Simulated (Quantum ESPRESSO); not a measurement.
Quantum ESPRESSO run on TiO₂ (Pbca, 24 atoms in the cell): self-consistent single point.

Method: PBEsol, GBRV 1.5 ultrasoft (PBESOL) pseudopotentials (plane waves; Quantum ESPRESSO).

The change in words: lattice scaled by 1.03. Reference geometry:
```
TiO2
1.0
    5.24026     0.00000     0.00000
    0.00000     9.35694     0.00000
    0.00000     0.00000     5.55575
Ti O
8 16
Direct
  0.13791   0.37103   0.40258
  0.86209   0.62897   0.59742
  0.36209   0.62897   0.90258
  0.63791   0.37103   0.09742
  0.63791   0.12897   0.59742
  0.36209   0.87103   0.40258
  0.86209   0.87103   0.09742
  0.13791   0.12897   0.90258
  0.46471   0.26971   0.38999
  0.53529   0.73029   0.61001
  0.03529   0.73029   0.88999
  0.96471   0.26971   0.11001
  0.96471   0.23029   0.61001
  0.03529   0.76971   0.38999
  0.53529   0.76971   0.11001
  0.46471   0.23029   0.88999
  0.81663   0.01048   0.85119
  0.18337   0.98952   0.14881
  0.68337   0.98952   0.35119
  0.31663   0.01048   0.64881
  0.31663   0.48952   0.14881
  0.68337   0.51048   0.85119
  0.18337   0.51048   0.64881
  0.81663   0.48952   0.35119
```

Reference input (self-consistent single point, DFT, PBEsol, plane waves, GBRV 1.5 ultrasoft (PBESOL) pseudopotentials): ecutwfc = 50 Ry; ecutrho = 400 Ry; occupations = fixed; potentials = {Ti: ti_pbesol_v1.4.uspp.F.UPF, O: o_pbesol_v1.2.uspp.F.UPF}; K_POINTS = automatic 3 2 3 1 1 1; nbnd = 102; conv_thr = 1e-10 Ry. This run's input differs from it in these lines:

```diff
@@ -51,5 +51,5 @@
 CELL_PARAMETERS bohr
-   9.902654332     0.000000000     0.000000000
-   0.000000000    17.682048295     0.000000000
-   0.000000000     0.000000000    10.498838358
+  10.199734397     0.000000000     0.000000000
+   0.000000000    18.212509536     0.000000000
+   0.000000000     0.000000000    10.813802791
```

Log, with long lists cut:

```
     Self-consistent Calculation

     iteration #  1     ecut=    50.00 Ry     beta= 0.70

     negative rho (up, down):  1.243E-02 0.000E+00

     total energy              =   -1468.65144167 Ry
     estimated scf accuracy    <       5.14347819 Ry

     iteration #  2     ecut=    50.00 Ry     beta= 0.70

     negative rho (up, down):  6.047E-03 0.000E+00

     total energy              =   -1453.02845420 Ry
     estimated scf accuracy    <     168.75741194 Ry

     iteration #  3     ecut=    50.00 Ry     beta= 0.70

     negative rho (up, down):  6.250E-03 0.000E+00

     total energy              =   -1471.84383637 Ry
     estimated scf accuracy    <       1.55652092 Ry

   [... 19 blocks of this kind left out ...]

     iteration # 23     ecut=    50.00 Ry     beta= 0.70

     negative rho (up, down):  7.425E-03 0.000E+00

     total energy              =   -1471.69153824 Ry
     estimated scf accuracy    <          1.2E-09 Ry

     iteration # 24     ecut=    50.00 Ry     beta= 0.70

     negative rho (up, down):  7.425E-03 0.000E+00
     End of self-consistent calculation

     highest occupied, lowest unoccupied level (ev):     6.0990    8.3938

!    total energy              =   -1471.69153824 Ry
     estimated scf accuracy    <          2.9E-11 Ry

     convergence has been achieved in  24 iterations

     negative rho (up, down):  7.425E-03 0.000E+00

     Forces acting on atoms (cartesian axes, Ry/au):

     atom    1 type  1   force =    -0.00020622    0.01400868    0.00958902
     atom    2 type  1   force =     0.00020622   -0.01400868   -0.00958902
     atom    3 type  1   force =     0.00020622   -0.01400868    0.00958902
     atom    4 type  1   force =    -0.00020622    0.01400868   -0.00958902
     atom    5 type  1   force =    -0.00020622   -0.01400868   -0.00958902
     atom    6 type  1   force =     0.00020622    0.01400868    0.00958902
   [... lines left out ...]
     Total force =     0.112265     Total SCF correction =     0.000019
   [... lines left out ...]

     negative rho (up, down):  7.425E-03 0.000E+00
          total   stress  (Ry/bohr**3)                   (kbar)     P=     -261.75
  -0.00182774   0.00000000   0.00000000         -268.87        0.00        0.00
   0.00000000  -0.00179151   0.00000000            0.00     -263.54        0.00
   0.00000000   0.00000000  -0.00171887            0.00        0.00     -252.85

   JOB DONE.
```

The run converged in 24 iterations. Against the reference run the free energy rises by 132 meV/atom, the pressure goes from -13.38 to -26.18 GPa, the largest force goes from 0.395 to 0.852 eV/Å and the gap on the mesh goes from 2.580 to 2.295 eV. The full log also holds: “c_bands:  1 eigenvalues not converged”.

The starting cell comes from a database of computed structures (which also holds hypothetical and non-ambient phases and stackings), without a prior relaxation at this level. Its lattice was rescaled by a random factor within 2.5 % of one. For this run, on top of that: lattice scaled by 1.03. The shifted mesh does not hold Γ, so a gap read on it misses any band edge there.

Cost on one core of a shared machine: roughly 5 min.
